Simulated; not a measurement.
## BN: H interstitial (started 1.56 Å from the nearest host atom)

Start from an 8-atom supercell of BN in the zinc blende structure (space group F-43m, No. 216; a = 3.605 Å) at its relaxed geometry.

Now apply this change: a neutral H interstitial at the tetrahedral site surrounded by four N atoms (started 1.56 Å from the nearest host atom), atoms relaxed at fixed cell, starting from a slightly rattled geometry.

Computed with plane-wave PAW DFT at the PBEsol level (unnamed code 420 eV), no SOC, earlier PAW set. Settings: 7×7×7 k-points, 0.01 eV Fermi–Dirac smearing.

- Pressure: 26.1 GPa (base 0.0 GPa)
- Largest displacement of a host atom from its site in the perfect cell: 0.02 Å

Cost of the whole job for the changed cell (relaxation, final SCF and bands): roughly 2.0 core-minutes.

The magnetic state is the one reached from the starting moments; the real material's order can differ, and small cells can't hold many antiferromagnetic ones. The cell is small, so the values are those of an ordered compound at a high defect concentration; dilute-limit values will differ. The mesh was chosen for an insulator and is coarse for the gapless case. The defect cell is spin-polarised and ends with 0.7 μB, a fractional moment that hangs on the mesh and smearing.
